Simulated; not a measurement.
A bare Ag wire along [110], 19 atoms a period, stretched and compressed along its axis from its relaxed period of 2.874 Å, atoms relaxed at each length.

All values below come from PBE (plane waves to 420 eV, PAW). Mesh 1×1×22. No spin polarisation. Isolated but for its images some 11 Å away. An idealised model, cut from the bulk lattice. It keeps the symmetry and period of its start, so it need not be a minimum against all distortions. Values not marked SOC lack spin–orbit coupling. Buckling under compression is shut out by symmetry and the short period. Energies are free energies at a Fermi–Dirac width of 0.05 eV, from the unstrained cell.

```
strain (%)  energy (meV a period)  axial force (nN)
----------  ---------------------  ----------------
-3.0                            …                 …
-1.5                          +31             -2.39
0.0                             0             +0.02
+1.5                            …                 …
+3.0                         +100             +3.42
+6.0                         +322             +4.72
```

What belongs in the gaps?


- -3.0, energy (meV a period): +131
- -3.0, axial force (nN): -5.14
- +1.5, energy (meV a period): +27
- +1.5, axial force (nN): +1.95
